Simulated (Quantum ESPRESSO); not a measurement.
Output of a Quantum ESPRESSO run (abridged):

```
     G-vector sticks info
     --------------------
     sticks:   dense  smooth     PW     G-vecs:    dense   smooth      PW
     Sum        1525    1205    359                37253    26521    4329

     bravais-lattice index     =            5
     lattice parameter (alat)  =      10.8740  a.u.
     unit-cell volume          =     776.8003 (a.u.)^3
     number of atoms/cell      =            8
     number of atomic types    =            2
     number of electrons       =        68.00
     number of Kohn-Sham states=           41
     kinetic-energy cutoff     =      40.0000  Ry
     charge density cutoff     =     200.0000  Ry
     scf convergence threshold =      1.0E-11
     mixing beta               =       0.7000
     number of iterations used =            8  plain     mixing
     Exchange-correlation=  SLA  PZ   NOGX NOGC
                           (   1   1   0   0   0   0   0)

     crystal axes: (cart. coord. in units of alat)
               a(1) = (   0.452209  -0.261083   0.852844 )
               a(2) = (   0.000000   0.522166   0.852844 )
               a(3) = (  -0.452209  -0.261083   0.852844 )

     reciprocal axes: (cart. coord. in units 2 pi/alat)
               b(1) = (  1.105683 -0.638367  0.390849 )
               b(2) = (  0.000000  1.276733  0.390849 )
               b(3) = ( -1.105683 -0.638367  0.390849 )

     ./in_lda_v1.4.uspp.F.UPF
     Pseudo is Ultrasoft + core correction, Zval = 13.0
     Using radial grid of  889 points,  6 beta functions with:
     Q(r) pseudized with  6 coefficients,  rinner =    1.400   1.400   1.400
                                                       1.400   1.400

     ./f_lda_v1.4.uspp.F.UPF
     Pseudo is Ultrasoft, Zval =  7.0
     Using radial grid of  799 points,  4 beta functions with:
     Q(r) pseudized with  8 coefficients,  rinner =    0.950   0.950   0.950

     atomic species   valence    mass     pseudopotential
   [... lines left out ...]
         1        In     tau(   1) = (  0.5000000  0.5000000  0.5000000  )
         2        In     tau(   2) = (  0.0000000  0.0000000  0.0000000  )
         3        F      tau(   3) = (  0.3957100  0.7500000  0.1042900  )
         4        F      tau(   4) = (  0.6042900  0.2500000  0.8957100  )
         5        F      tau(   5) = (  0.1042900  0.3957100  0.7500000  )
         6        F      tau(   6) = (  0.8957100  0.6042900  0.2500000  )
         7        F      tau(   7) = (  0.7500000  0.1042900  0.3957100  )
         8        F      tau(   8) = (  0.2500000  0.8957100  0.6042900  )

     number of k points=    19  Fermi-Dirac smearing, width (Ry)=  0.0037
                       cart. coord. in units 2pi/alat
        k(    1) = (   0.0000000   0.0000000   0.0000000), wk =   0.0160000
        k(    2) = (  -0.2211367  -0.1276733   0.0781698), wk =   0.0960000
        k(    3) = (  -0.4422733  -0.2553466   0.1563397), wk =   0.0960000
   [... 16 lines left out ...]

     Dense  grid:    37253 G-vectors     FFT dimensions: (  50,  50,  50)

     Smooth grid:    26521 G-vectors     FFT dimensions: (  48,  48,  48)

     Initial potential from superposition of free atoms

     starting charge      65.0000, renormalised to      68.0000
     Self-consistent Calculation

     iteration #  1     ecut=    40.00 Ry     beta= 0.70
     Davidson diagonalization with overlap

---- Real-time Memory Report at c_bands before calling an iterative solver
           160 MiB given to the printing process from OS
            75 MiB allocation reported by mallinfo(arena+hblkhd)
------------------
     ethr =  1.00E-02,  avg # of iterations =  3.7

     total energy              =    -557.69617510 Ry
     estimated scf accuracy    <       1.01965348 Ry

     iteration #  2     ecut=    40.00 Ry     beta= 0.70
     Davidson diagonalization with overlap

---- Real-time Memory Report at c_bands before calling an iterative solver
           230 MiB given to the printing process from OS
           108 MiB allocation reported by mallinfo(arena+hblkhd)
------------------
     ethr =  1.50E-03,  avg # of iterations =  2.0

     total energy              =    -558.02027492 Ry
     estimated scf accuracy    <       0.20952790 Ry

     iteration #  3     ecut=    40.00 Ry     beta= 0.70
   [... lines left out ...]
------------------
     ethr =  3.08E-04,  avg # of iterations =  2.4

     total energy              =    -558.06546793 Ry
     estimated scf accuracy    <       0.01254844 Ry

   [... 4 blocks of this kind left out ...]

     iteration #  8     ecut=    40.00 Ry     beta= 0.70
     Davidson diagonalization with overlap

---- Real-time Memory Report at c_bands before calling an iterative solver
           240 MiB given to the printing process from OS
           113 MiB allocation reported by mallinfo(arena+hblkhd)
------------------
     ethr =  2.58E-11,  avg # of iterations =  4.2

     total energy              =    -558.06958433 Ry
     estimated scf accuracy    <          2.1E-10 Ry

     iteration #  9     ecut=    40.00 Ry     beta= 0.70
     Davidson diagonalization with overlap

---- Real-time Memory Report at c_bands before calling an iterative solver
           240 MiB given to the printing process from OS
           114 MiB allocation reported by mallinfo(arena+hblkhd)
------------------
     ethr =  3.07E-13,  avg # of iterations =  2.6
     End of self-consistent calculation

          k = 0.0000 0.0000 0.0000 (  3313 PWs)   bands (ev):

   -18.7897 -18.3092 -18.3092 -18.2026 -18.1012 -18.1012  -9.7003  -9.7003
    -9.2148  -9.2148  -9.1891  -9.0407  -9.0359  -9.0359  -8.4868  -8.4868
    -3.9827  -1.9166  -1.9166  -1.5728  -0.1976  -0.0786  -0.0597   0.0757
     0.0757   0.5837   0.5837   0.8787   1.0002   1.0002   1.0331   1.0331
     1.1719   1.1719   5.1821  10.6293  11.5702  12.6757  12.6757  13.6760
    14.5692

     occupation numbers
     1.0000   1.0000   1.0000   1.0000   1.0000   1.0000   1.0000   1.0000
     1.0000   1.0000   1.0000   1.0000   1.0000   1.0000   1.0000   1.0000
     1.0000   1.0000   1.0000   1.0000   1.0000   1.0000   1.0000   1.0000
     1.0000   1.0000   1.0000   1.0000   1.0000   1.0000   1.0000   1.0000
     1.0000   1.0000   0.0000   0.0000   0.0000   0.0000   0.0000   0.0000
     0.0000

          k =-0.2211-0.1277 0.0782 (  3300 PWs)   bands (ev):

   -18.7246 -18.3030 -18.2968 -18.2137 -18.1574 -18.1289  -9.6009  -9.5990
    -9.1979  -9.1961  -9.1725  -9.0533  -9.0516  -9.0507  -8.6286  -8.6230
    -3.8466  -2.1942  -1.6512  -1.4631  -0.2896  -0.1138   0.1256   0.1621
     0.2888   0.3081   0.6092   0.7869   0.8878   0.9194   0.9700   0.9811
     1.0848   1.1503   5.7713   9.9083  12.0031  12.2251  12.8058  13.6657
    14.1295

     occupation numbers
     1.0000   1.0000   1.0000   1.0000   1.0000   1.0000   1.0000   1.0000
     1.0000   1.0000   1.0000   1.0000   1.0000   1.0000   1.0000   1.0000
     1.0000   1.0000   1.0000   1.0000   1.0000   1.0000   1.0000   1.0000
     1.0000   1.0000   1.0000   1.0000   1.0000   1.0000   1.0000   1.0000
     1.0000   1.0000   0.0000   0.0000   0.0000   0.0000   0.0000   0.0000
     0.0000

   [... 17 blocks of this kind left out ...]

     the Fermi energy is     2.4725 ev

!    total energy              =    -558.06958433 Ry
     estimated scf accuracy    <          6.9E-13 Ry
     smearing contrib. (-TS)   =      -0.00000000 Ry
     internal energy E=F+TS    =    -558.06958433 Ry

     The total energy is F=E-TS. E is the sum of the following terms:
     one-electron contribution =    -262.99938238 Ry
     hartree contribution      =     176.40596502 Ry
     xc contribution           =    -129.48703129 Ry
     ewald contribution        =    -341.98913568 Ry

     convergence has been achieved in   9 iterations

     Forces acting on atoms (cartesian axes, Ry/au):

     atom    1 type  1   force =    -0.00000000    0.00000000   -0.00000000
     atom    2 type  1   force =    -0.00000000    0.00000000    0.00000000
     atom    3 type  2   force =    -0.00998849    0.00000000    0.00000000
     atom    4 type  2   force =     0.00998849    0.00000000    0.00000000
     atom    5 type  2   force =     0.00499424   -0.00865028   -0.00000000
     atom    6 type  2   force =    -0.00499424    0.00865028    0.00000000
     atom    7 type  2   force =     0.00499424    0.00865028    0.00000000
     atom    8 type  2   force =    -0.00499424   -0.00865028   -0.00000000

     Total force =     0.024467     Total SCF correction =     0.000001

          total   stress  (Ry/bohr**3)                   (kbar)     P=      -59.18
  -0.00039288   0.00000000  -0.00000000          -57.79        0.00       -0.00
   0.00000000  -0.00039288  -0.00000000            0.00      -57.79       -0.00
   0.00000000  -0.00000000  -0.00042106            0.00       -0.00      -61.94

   JOB DONE.
```

Task: What input produced this log?

Result: Other spellings and defaults could give the same log, and not every line can be read from it. The input that was run (DFT, LDA (PZ), plane waves, GBRV 1.5 ultrasoft (LDA) pseudopotentials):

```fortran
&CONTROL
   calculation = 'scf'
   prefix = 'InF3'
   outdir = './tmp'
   pseudo_dir = './'
   verbosity = 'high'
   tprnfor = .true.
   tstress = .true.
/
&SYSTEM
   ibrav = 5
   celldm(1) = 10.8740234299
   celldm(4) = 0.591013990539
   nat = 8
   ntyp = 2
   ecutwfc = 40
   ecutrho = 200
   occupations = 'smearing'
   smearing = 'fd'
   degauss = 0.0036749
/
&ELECTRONS
   conv_thr = 1.0e-11
   mixing_beta = 0.7
/
ATOMIC_SPECIES
In   114.8180  in_lda_v1.4.uspp.F.UPF
F     18.9984  f_lda_v1.4.uspp.F.UPF
ATOMIC_POSITIONS {crystal}
In    0.5000000000    0.5000000000    0.5000000000
In    0.0000000000    0.0000000000    0.0000000000
F     0.3957100000    0.7500000000    0.1042900000
F     0.6042900000    0.2500000000    0.8957100000
F     0.1042900000    0.3957100000    0.7500000000
F     0.8957100000    0.6042900000    0.2500000000
F     0.7500000000    0.1042900000    0.3957100000
F     0.2500000000    0.8957100000    0.6042900000
K_POINTS {automatic}
5 5 5  0 0 0
```

The starting cell comes from a database of computed structures (which also holds hypothetical and non-ambient phases and stackings), without a prior relaxation at this level. With a pressure of about -6 GPa the cell is away from its equilibrium volume at this level.
